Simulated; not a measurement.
The parent structure is ZnS in the zinc blende structure (space group F-43m, No. 216; a = 5.443 Å). Axes: x, y, z lie along the cube axes.

All numbers come from an electronic-structure code, PBE, PAW, cutoff 420 eV, no spin-orbit coupling.

The change: uniaxial strain ε_zz = −2.00 %, all other strain components held at zero, atoms relaxed at fixed cell.

Task: Predict the stress tensor and what it implies for the stiffness.

Result: Stress of the strained cell less that of the base (GPa, compression positive):
```
   1.20    0.00    0.00
   0.00    1.20    0.00
   0.00    0.00    1.98
```

Then −Δσ_ii/ε with ε = -0.0200 gives secant stiffness values (nonlinear terms included at this strain): C33 ≈ 99 GPa, C13 ≈ 60 GPa and C23 ≈ 60 GPa.

No phonon test of stability was made.
